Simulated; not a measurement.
A working input for a (001) slab of InAs (cut from a parent of space group no. 154; 6 atoms in the cell) (DFT, PBE, plane waves, default PAW files):

Input:
```yaml
crystal:
  lattice:
    - [4.306945, 0.000000, 0.000000]
    - [-2.153473, 3.729924, 0.000000]
    - [0.000000, 0.000000, 24.097800]
  atoms:
    - { symbol: In, position: [0.719800, 0.000000, 0.533605] }
    - { symbol: In, position: [0.000000, 0.719800, 0.399186] }
    - { symbol: In, position: [0.280200, 0.280200, 0.668019] }
    - { symbol: As, position: [0.488900, 0.000000, 0.331981] }
    - { symbol: As, position: [0.000000, 0.488900, 0.600810] }
    - { symbol: As, position: [0.511100, 0.511100, 0.466395] }
basis:
  ecutwfc: 420.0
kpoints:
  mp_grid:
    grid: [6, 6, 1]
hamiltonian:
  xc: pbe
  pseudopotentials:
    kind: paw
scf:
  occupations:
    method: fermi_dirac
    width: 0.136
output:
  forces: true
  eigenvalues: true
  stress: true
```

The run converged in 8 iterations: free energy E − TS (on the zero of these files) -31359.3039 eV; Fermi level (on the code's own zero) 0.68 eV; pressure averaged over the cell with its vacuum 1.63 GPa; largest force (vector length) 2.701 eV/Å. Each of these slips is then made, one at a time:

(1)
```diff
-    grid: [6, 6, 1]
+    grid: [6, 6, 3]
```

(2)
```diff
+  convergence:
+    dr2_threshold: 1.0e+00 eV
```

Problem. How does each altered input end?

Solution. 
(1) K-points along the vacuum direction. The run converged in 8 iterations, and against the sound input the free energy is nearly the same (within 1 meV/atom) and the largest force stays at 2.701 eV/Å.

(2) A convergence threshold that is too loose. The run converged in 6 iterations, and against the sound input the free energy stays essentially unchanged (within 1 meV/atom) and the largest force stays at 2.701 eV/Å. The full log also holds (shortened here): “iter 2 did not close the SCF: its close was put off for the readings that it lacked (scf_convergence_deferred on its scf_iter line)” and “iter 3 did not close the SCF: its close was put off for the readings that it lacked (scf_convergence_deferred on its scf_iter line)”.

The starting cell was generated: these elements placed on a structure prototype, without a prior relaxation; it need not be a known phase or ordering of this composition. The slab is cut from that crystal, and its faces are unrelaxed. Its lattice was rescaled in the plane by a random factor within 2.5 % of one. Spin polarisation is off, though cut faces can carry moments; the slab shows no gap. The two faces of this cut differ, and no dipole correction was used. In the base run, forces exceed 1 eV/Å.

Left out of this page: 4 runs of the series outside the window shown, repeating another row's setting, or not comparable; 1 run of the series stopped by limits of time or memory.
